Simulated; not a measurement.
A bare Mo wire along [100], 45 atoms a period, stretched and compressed along its axis from its relaxed period of 3.124 Å, atoms relaxed at each length.

These are PBE (plane waves to 420 eV, PAW) values and carry that method's errors. Mesh 1×1×20. No spin polarisation, so a magnetic state wasn't tested. Periodic along z alone, with about 11 Å of vacuum beside it. An idealised model, cut from the bulk lattice. Symmetry and one short period hold its shape; lower forms weren't sought. Values not marked SOC lack spin–orbit coupling. Buckling under compression is shut out by symmetry and the short period. Energies are free energies at a Fermi–Dirac width of 0.05 eV, from the unstrained cell.

```csv
strain (%),energy (meV a period),axial force (nN)
-3.0,___,___
-1.5,+164,-11.47
0.0,0,-0.02
+1.5,___,___
+3.0,+590,+19.75
+6.0,+2238,+35.67
```

Question: Fill in the missing entries.

Answer: 
- -3.0, energy (meV a period): +680
- -3.0, axial force (nN): -23.90
- +1.5, energy (meV a period): +150
- +1.5, axial force (nN): +10.21
